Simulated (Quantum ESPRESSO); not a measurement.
Output of a Quantum ESPRESSO run (abridged):

```
     G-vector sticks info
     --------------------
     sticks:   dense  smooth     PW     G-vecs:    dense   smooth      PW
     Sum         967     967    301                20179    20179    3383

     bravais-lattice index     =            2
     lattice parameter (alat)  =       9.7423  a.u.
     unit-cell volume          =     231.1686 (a.u.)^3
     number of atoms/cell      =            2
     number of atomic types    =            2
     number of electrons       =        10.00
     number of Kohn-Sham states=            9
     kinetic-energy cutoff     =      75.0000  Ry
     charge density cutoff     =     300.0000  Ry
     scf convergence threshold =      1.0E-08
     mixing beta               =       0.7000
     number of iterations used =            8  plain     mixing
     Exchange-correlation= PBESOL
                           (   1   4  10   8   0   0   0)

     crystal axes: (cart. coord. in units of alat)
               a(1) = (  -0.500000   0.000000   0.500000 )
               a(2) = (   0.000000   0.500000   0.500000 )
               a(3) = (  -0.500000   0.500000   0.000000 )

     reciprocal axes: (cart. coord. in units 2 pi/alat)
               b(1) = ( -1.000000 -1.000000  1.000000 )
               b(2) = (  1.000000  1.000000  1.000000 )
               b(3) = ( -1.000000  1.000000 -1.000000 )

     ./Li.upf
     Pseudo is Norm-conserving, Zval =  3.0
     Using radial grid of 1944 points,  4 beta functions with:

     ./Cl.upf
     Pseudo is Norm-conserving + core correction, Zval =  7.0
     Using radial grid of 1028 points,  6 beta functions with:

     atomic species   valence    mass     pseudopotential
     Li                3.00     6.94000     Li( 1.00)
     Cl                7.00    35.45000     Cl( 1.00)

     48 Sym. Ops., with inversion, found

     point group O_h (m-3m)
     there are 10 classes
   Cartesian axes

     site n.     atom                  positions (alat units)
         1        Li     tau(   1) = (   0.0000000   0.0000000   0.0000000  )
         2        Cl     tau(   2) = (  -0.5000000   0.5000000   0.5000000  )

   Crystallographic axes

     site n.     atom                  positions (cryst. coord.)
         1        Li     tau(   1) = (  0.0000000  0.0000000  0.0000000  )
         2        Cl     tau(   2) = (  0.5000000  0.5000000  0.5000000  )

     number of k points=    29  Fermi-Dirac smearing, width (Ry)=  0.0037
                       cart. coord. in units 2pi/alat
        k(    1) = (   0.0000000   0.0000000   0.0000000), wk =   0.0039062
        k(    2) = (  -0.1250000   0.1250000  -0.1250000), wk =   0.0312500
        k(    3) = (  -0.2500000   0.2500000  -0.2500000), wk =   0.0312500
   [... 26 lines left out ...]

     Dense  grid:    20179 G-vectors     FFT dimensions: (  40,  40,  40)

     Initial potential from superposition of free atoms

     starting charge       9.9952, renormalised to      10.0000

     Self-consistent Calculation

     iteration #  1     ecut=    75.00 Ry     beta= 0.70
     Davidson diagonalization with overlap

---- Real-time Memory Report at c_bands before calling an iterative solver
            57 MiB given to the printing process from OS
            29 MiB allocation reported by mallinfo(arena+hblkhd)
------------------
     ethr =  1.00E-02,  avg # of iterations =  5.6

     Threshold (ethr) on eigenvalues was too large:
     Diagonalizing with lowered threshold

     Davidson diagonalization with overlap

---- Real-time Memory Report at c_bands before calling an iterative solver
            61 MiB given to the printing process from OS
            31 MiB allocation reported by mallinfo(arena+hblkhd)
------------------
     ethr =  1.66E-04,  avg # of iterations =  3.1

     total energy              =     -47.29117665 Ry
     estimated scf accuracy    <       0.01619732 Ry

     iteration #  2     ecut=    75.00 Ry     beta= 0.70
     Davidson diagonalization with overlap

---- Real-time Memory Report at c_bands before calling an iterative solver
            67 MiB given to the printing process from OS
            35 MiB allocation reported by mallinfo(arena+hblkhd)
------------------
     ethr =  1.62E-04,  avg # of iterations =  2.0

     total energy              =     -47.29472997 Ry
     estimated scf accuracy    <       0.00230948 Ry

     iteration #  3     ecut=    75.00 Ry     beta= 0.70
     Davidson diagonalization with overlap

---- Real-time Memory Report at c_bands before calling an iterative solver
            67 MiB given to the printing process from OS
            35 MiB allocation reported by mallinfo(arena+hblkhd)
------------------
     ethr =  2.31E-05,  avg # of iterations =  2.5

     total energy              =     -47.29524573 Ry
     estimated scf accuracy    <       0.00008998 Ry

     iteration #  4     ecut=    75.00 Ry     beta= 0.70
     Davidson diagonalization with overlap

---- Real-time Memory Report at c_bands before calling an iterative solver
            69 MiB given to the printing process from OS
            36 MiB allocation reported by mallinfo(arena+hblkhd)
------------------
     ethr =  9.00E-07,  avg # of iterations =  3.3

     total energy              =     -47.29525331 Ry
     estimated scf accuracy    <       0.00000172 Ry

     iteration #  5     ecut=    75.00 Ry     beta= 0.70
     Davidson diagonalization with overlap

---- Real-time Memory Report at c_bands before calling an iterative solver
            69 MiB given to the printing process from OS
            37 MiB allocation reported by mallinfo(arena+hblkhd)
------------------
     ethr =  1.72E-08,  avg # of iterations =  2.0

     total energy              =     -47.29525390 Ry
     estimated scf accuracy    <       0.00000017 Ry

     iteration #  6     ecut=    75.00 Ry     beta= 0.70
     Davidson diagonalization with overlap

---- Real-time Memory Report at c_bands before calling an iterative solver
            70 MiB given to the printing process from OS
            37 MiB allocation reported by mallinfo(arena+hblkhd)
------------------
     ethr =  1.66E-09,  avg # of iterations =  2.0

     End of self-consistent calculation

          k = 0.0000 0.0000 0.0000 (  2637 PWs)   bands (ev):

   -41.3620 -11.8497   1.4877   1.4877   1.4877   7.5318  13.1342  13.1342
    15.8418

     occupation numbers
     1.0000   1.0000   1.0000   1.0000   1.0000   0.0000   0.0000   0.0000
     0.0000

          k =-0.1250 0.1250-0.1250 (  2559 PWs)   bands (ev):

   -41.3616 -11.7754   0.9573   1.4468   1.4468   8.0018  12.3732  13.0619
    13.0619

     occupation numbers
     1.0000   1.0000   1.0000   1.0000   1.0000   0.0000   0.0000   0.0000
     0.0000

   [... 27 blocks of this kind left out ...]

     the Fermi energy is     5.4286 ev

!    total energy              =     -47.29525395 Ry
     estimated scf accuracy    <          1.6E-09 Ry
     smearing contrib. (-TS)   =       0.00000000 Ry
     internal energy E=F+TS    =     -47.29525395 Ry

     The total energy is F=E-TS. E is the sum of the following terms:
     one-electron contribution =     -10.70451418 Ry
     hartree contribution      =       7.62258701 Ry
     xc contribution           =     -12.21987941 Ry
     ewald contribution        =     -31.99344736 Ry

     convergence has been achieved in   6 iterations

     Forces acting on atoms (cartesian axes, Ry/au):

     atom    1 type  1   force =    -0.00000000   -0.00000000    0.00000000
     atom    2 type  2   force =     0.00000000    0.00000000   -0.00000000

     Total force =     0.000000     Total SCF correction =     0.000000

          total   stress  (Ry/bohr**3)                   (kbar)     P=      -16.92
  -0.00011503   0.00000000   0.00000000          -16.92        0.00        0.00
   0.00000000  -0.00011503   0.00000000            0.00      -16.92        0.00
   0.00000000   0.00000000  -0.00011503            0.00        0.00      -16.92

   JOB DONE.
```

### Question
Reconstruct the input of this run.

### Answer
Other spellings and defaults could give the same log, and not every line can be read from it. The input that was run (DFT, PBEsol, plane waves, PseudoDojo standard norm-conserving (PBESOL) pseudopotentials):

```fortran
&control
 calculation = 'scf'
 prefix = 'scf'
 outdir = './work'
 pseudo_dir = './'
 verbosity = 'high'
 tprnfor = .true.
 tstress = .true.
/
&system
 ibrav = 2
 celldm(1) = 9.7423318574
 nat = 2
 ntyp = 2
 ecutwfc = 75
 occupations = 'smearing'
 smearing = 'fd'
 degauss = 0.0036749
/
&electrons
 conv_thr = 1e-8
/
ATOMIC_SPECIES
Li     6.9400  Li.upf
Cl    35.4500  Cl.upf
ATOMIC_POSITIONS bohr
Li    0.0000000000    0.0000000000    0.0000000000
Cl   -4.8711659287    4.8711659287    4.8711659287
K_POINTS automatic
8 8 8  0 0 0
```

The starting cell has typed, rounded lattice constants, without a prior relaxation at this level. Its lattice was rescaled by up to half a per cent.
